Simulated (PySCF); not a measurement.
PySCF 2.14.0, unrestricted PBE/def2-svp, df: tert-butylamine cation (CC(C)(C)N), charge +1, multiplicity 2, 16 atoms. The geometry is a generated start, not checked to be a minimum at this level.

```yaml
task: energy
method: pbe
basis: def2-svp
two_electron_scheme: density fitting
mol.max_memory: 3000 MB
mf.max_cycle: 100
mf.conv_tol: 1e-09 (default)
mf.grids.level: 3 (default)
basis_functions: 125
grid_points: 178264
```

```xyz
16

C      0.0890     1.1592    -0.8788
C     -0.0849    -0.0136     0.1010
C     -0.4635    -1.2792    -0.6713
C      1.2174    -0.2432     0.8703
N     -1.1376     0.2339     1.0820
H      0.8774     0.9463    -1.5975
H      0.3514     2.0695    -0.3416
H     -0.8353     1.3354    -1.4274
H     -0.6051    -2.1036     0.0224
H      0.3156    -1.5414    -1.3813
H     -1.3933    -1.1274    -1.2171
H      1.0859    -1.0556     1.5795
H      1.4967     0.6526     1.4216
H      2.0257    -0.4939     0.1873
H     -0.9172     1.0547     1.6364
H     -2.0220     0.4062     0.6147
```

Charge 1 and multiplicity 2 are set for this test and not shown to be the ground state.

With the defaults (mf.DIIS = CDIIS, mf.level_shift = 0, mf.diis = true, mf.diis_space = 8, mf.init_guess = minao) it converges in 14 Fock builds. One run each on 2 threads, 1 BLAS thread, with these changes:
- mf.level_shift = 0.1 Hartree
- mf.diis_space = 20
- mf.diis_space = 12
- mf.DIIS = ADIIS
- mf.level_shift = 1 Hartree
- mf.init_guess = mod_huckel
- mf.DIIS = EDIIS
- mf.diis_space = 5
- mf.diis = false

Problem. Which runs fail or end elsewhere than the default run?

Solution. No convergence: mf.DIIS = EDIIS; mf.level_shift = 1 Hartree; mf.diis = false (the run ends without SCF convergence in 100 cycles). The rest reach the solution of the defaults.

```csv
setting,Fock builds,end
the defaults,14,same solution
mf.diis_space = 20,14,same solution
mf.diis_space = 12,14,same solution
mf.diis_space = 5,15,same solution
mf.init_guess = mod_huckel,17,same solution
mf.level_shift = 0.1 Hartree,18,same solution
mf.DIIS = ADIIS,24,same solution
mf.DIIS = EDIIS,101,no convergence
mf.level_shift = 1 Hartree,101,no convergence
mf.diis = false,101,no convergence
```
